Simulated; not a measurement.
**Hf, response to strain**

The parent structure is Hf in the hcp (Mg type) structure (space group P6_3/mmc, No. 194; relaxed with 0.1 eV smearing).

```yaml
crystal:
  lattice:
    - [3.20400, 0.00000, 0.00000]
    - [-1.60200, 2.77474, 0.00000]
    - [0.00000, 0.00000, 5.07257]
  atoms:
    - { symbol: Hf, position: [0.66667, 0.33333, 0.75000] }
    - { symbol: Hf, position: [0.33333, 0.66667, 0.25000] }
```

Cartesian axes are those of the cell as printed.

Strains are applied to the cell and any free atomic positions relax.

Computed with Kohn–Sham DFT with the PBE functional, run with PAW and 420 eV plane waves, spin-orbit coupling left out.

Notes on the quantities. energy relative to the base: free energy F.

```tsv
case	energy relative to the base	volume per atom
base	0 meV/atom	22.55 Å³
tensor shear ε_xz = +0.29 %	+0.1 meV/atom	22.55 Å³
tensor shear ε_xz = +2.00 %	+5.6 meV/atom	22.54 Å³
tensor shear ε_xz = +1.71 %	+4.1 meV/atom	22.54 Å³
tensor shear ε_xz = +1.43 %	___	22.54 Å³
tensor shear ε_xz = +0.86 %	+1.0 meV/atom	22.55 Å³
tensor shear ε_xz = +0.57 %	+0.5 meV/atom	22.55 Å³
tensor shear ε_xz = +1.14 %	+1.8 meV/atom	22.55 Å³
```

Complete the table.


- tensor shear ε_xz = +1.43 %, energy relative to the base: +2.9 meV/atom

Stability against distortions was not tested. All final runs are without spin polarisation.
